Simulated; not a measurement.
## Worked example: self-consistent single point of TaN (Fm-3m, 2 atoms in the cell) in the unnamed code

Level of theory: PBE, PAW files (plane waves; the unnamed code).

Input:

Unnamed-code input:
```yaml
crystal:
  lattice:
    - [0.000000, 2.163560, 2.163560]
    - [2.163560, 0.000000, 2.163560]
    - [2.163560, 2.163560, 0.000000]
  atoms:
    - { symbol: Ta, position: [0.500000, 0.500000, 0.500000] }
    - { symbol: N, position: [0.000000, 0.000000, 0.000000] }
basis:
  ecutwfc: 420.0
kpoints:
  mp_grid: { grid: [9, 9, 9] }
hamiltonian:
  xc: pbe
  pseudopotentials: { paw: { folder: ./paw }, kind: paw }
scf:
  occupations: { method: methfessel_paxton, width: 0.136 }
output:
  forces: true
  eigenvalues: true
  stress: true
```

Output, abridged:

```
Pseudopotentials: kind: paw
Pseudopotential: Ta, paw, valence charge 13
Pseudopotential: N, paw, valence charge 5
Crystal: 2 atoms, lattice volume = 20.255 Å³
Basis set: ecut = 420 eV, 411 PW (Γ), exchange–correlation on 48×48×48 points (8 copies of the dense FFT grid, shifted against one another)
Bands: 13, of which v1, the nominal top of the filled ones, is band 9 counted from 1 (8 counted from 0)
Symmetry: 48 space group operations
Space group: Fm-3m (ITA 225), of the structure as read, at distance tolerance 2.7e-5 Å
k-points: 35 of 729
Initial density: superposition of atomic densities (chi_scale 0.1, normalization cell, long waves kept (reshape's long-wave potential 0.00 eV rms))
Initial wavefunctions: pseudopotential atomic-orbital guess
Eigensolver: davidson
Functional: x = pbe(κ = 0.804, μ = 0.2195149727645171), c = pbe(β = 0.06672455060314922)
SCF iter   1: F=—  HF=-10318.995055 eV  |F-HF|=—  |Δ(HF+E_count)|=         —  Δρ=6.07e-2  dr2=7.97e-1  ethr=3.10e-3  ⟨swp⟩=5.0  Hψ=4793  notcnv=0
all-band conjugate gradients solve this SCF's bands
automatic band count: the SCF goes on with 17 bands, as 13 were too few: the levels above may hold too much charge
preconditioner: auto → none
SCF iter   2: F=—  HF=-10318.865046 eV  |F-HF|=—  |Δ(HF+E_count)|=   1.30e-1  S|Δr|=    0.00e0  Δρ=3.01e-2  dr2=1.91e-1  ethr=3.10e-3  ⟨swp⟩=1.9  Hψ=964  notcnv=0  defer=35
SCF iter   3: F=—  HF=-10318.828920 eV  |F-HF|=—  |Δ(HF+E_count)|=   3.61e-2  S|Δr|=    0.00e0  Δρ=1.79e-3  dr2=2.86e-4  ethr=1.06e-3  ⟨swp⟩=2.5  Hψ=810  notcnv=0  defer=65
SCF iter   4: F=—  HF=-10318.828806 eV  |F-HF|=—  |Δ(HF+E_count)|=   1.14e-4  S|Δr|=    0.00e0  Δρ=2.79e-4  dr2=1.52e-5  ethr=1.59e-6  ⟨swp⟩=2.3  Hψ=975  notcnv=0  defer=80
SCF iter   5: F=—  HF=-10318.828797 eV  |F-HF|=—  |Δ(HF+E_count)|=   8.79e-6  S|Δr|=    0.00e0  Δρ=5.89e-5  dr2=1.46e-7  ethr=8.47e-8  ⟨swp⟩=2.9  Hψ=845  notcnv=0  defer=81
SCF iter   6: F=-10318.828797 eV  HF=-10318.828797 eV  |F-HF|=4.66e-9  |Δ(HF+E_count)|=   3.53e-7  S|Δr|=    0.00e0  Δρ=5.74e-6  dr2=5.48e-9  ethr=5.56e-10  ⟨swp⟩=8.4  Hψ=2667  notcnv=0
SCF 1 converged in 6 iterations: F = -10318.828797 eV  dr2 = 5.48e-9
SCF converged after 6 iterations
Stability not checked (fill_not_monotonic)
Free energy (F): -10318.828797 eV
Harris-Foulkes:  -10318.828797 eV  (|F-HF|=4.66e-9)
Internal energy: -10318.828875 eV  (E = F + TS)
E sigma→0 (E₀):  -10318.828817 eV
Entropy (-TS):   0.000078 eV (0.039 meV/atom)
Fermi energy:    22.628786 eV
--- Per-component energies (eV) ---
  E_band       = -27.354906
  E_kinetic    = 529.284640
  E_local      = -535.831892  (includes V_loc(G=0)·N_el)
  E_nonlocal   = 24.318767
  E_hartree    = 195.538105
  E_xc         = -383.220855
  E_vxc        = -312.473558  (∫ρ·V_xc dr)
  E_paw        = -8433.241072  (= ΣΔE_a)
  E_vpaw       = -123.729957  (= ΣTr[D̂ρ^β])
  E_aug_tail   = 0.000960  (compensation charges beyond the density's cutoff)
  E_ewald      = -1715.677528
  E_smearing   = 0.000078  (= −TS)
  E_closure    = -0.000000  (closes the sum)
  Σ components = -10318.828797   (vs F -10318.828797, Δ=0.00e0)
--- Forces (eV/Å), atoms counted from 1 ---
  atom   1  Ta     0.00000000     0.00000000     0.00000000
  atom   2  N     -0.00000000     0.00000000    -0.00000000
  max |Σ_I F_I| component: 2.55e-29 eV/Å
--- Stress (GPa, compression-positive) ---
       22.981656       0.000000      -0.000000
       -0.000000      22.981656       0.000000
        0.000000      -0.000000      22.981656
  P = ⅓ Tr σ = 22.9817 GPa (229.817 kbar)
  The stress holds the Pulay correction. Without it, at fixed plane waves, as pw.x and ABINIT print it: P = 22.6733 GPa
--- Band table (eV; the first three rows and the last of 35) ---
  k-point 0: bands = ["-46.6472", "-12.8616", "-12.8616", "-12.8616", "3.4926", "18.7580", "18.7580", "18.7580", "20.5139", "20.5139", "20.5139", "22.8418", "22.8418", "24.6736", "31.8856", "47.7812", "47.7812"]
  k-point 1: bands = ["-46.6388", "-12.9924", "-12.8729", "-12.8729", "3.8149", "17.4288", "17.8328", "17.8328", "20.9694", "20.9694", "21.0365", "24.0090", "24.0090", "25.5074", "32.8362", "44.4105", "45.7191"]
  k-point 2: bands = ["-46.6176", "-13.3103", "-12.9015", "-12.9015", "4.6703", "15.3229", "16.4584", "16.4584", "21.7156", "22.0067", "22.0067", "26.3096", "26.3096", "27.1450", "34.9135", "40.9447", "41.9376"]
  k-point 34: bands = ["-46.5534", "-13.5413", "-13.4124", "-13.1969", "5.5338", "14.7640", "15.7835", "15.7998", "21.9062", "23.2599", "26.4746", "27.0690", "28.2031", "33.1066", "34.3272", "35.6994", "38.7634"]
```

The run converged in 6 iterations.

The starting cell comes from a database of computed structures (which also holds hypothetical and non-ambient phases and stackings), without a prior relaxation at this level. Its lattice was rescaled by a random factor within 2.5 % of one. Spin-orbit coupling is off. Spin polarisation is off. With a pressure of about 23 GPa the cell is away from its equilibrium volume at this level. The unnamed code's pressure includes its estimate of the finite-basis (Pulay) stress.
